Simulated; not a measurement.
**What strain tensor (xx, yy, zz, yz, xz, xy) = (−1.34, +0.14, −0.96, −1.06, +0.46, +0.69) % does to Cu**

Take Cu in the fcc (Cu type) structure (space group Fm-3m, No. 225; a = 3.6290 Å; relaxed with 0.1 eV smearing) as the base. Axes: x, y, z lie along the cube axes.

Perturbation: the symmetric strain tensor [-0.0134 0.0069 0.0046; 0.0069 0.0014 -0.0106; 0.0046 -0.0106 -0.0096], atoms relaxed at fixed cell.

Calculations: DFT with PBE, PAW potentials and a 420 eV plane-wave cutoff, without spin-orbit coupling, earlier PAW set. k-mesh 31×31×31 (Γ-centred); smearing 0.1 eV (Fermi–Dirac).

```tsv
quantity	base	changed	shift
volume per atom	11.95 Å³	11.69 Å³	-0.26 Å³
space group	Fm-3m (No. 225)	P-1 (No. 2)	–
shortest interatomic distance	2.566 Å	2.525 Å	-0.041 Å
energy relative to the base (free energy F)	0 meV/atom	+5.0 meV/atom	+5.0 meV/atom
pressure (mean of the normal stresses, compression positive)	0.0 GPa	3.4 GPa	+3.4 GPa
band gap	zero	zero	–
stress (xx, yy, zz, yz, xz, xy; compression positive)	–	(3.7, 2.9, 3.5, 1.7, -0.8, -1.1) GPa	–
```

Final structure:

```
CELL_PARAMETERS angstrom
      0.02069     1.79780     1.77784
      1.79844    -0.00680     1.80533
      1.80261     1.82947    -0.01098
ATOMIC_POSITIONS crystal
  Cu 0.00000 0.00000 0.00000
```

Whether these cells are dynamically stable was not tested. All final runs are without spin polarisation.
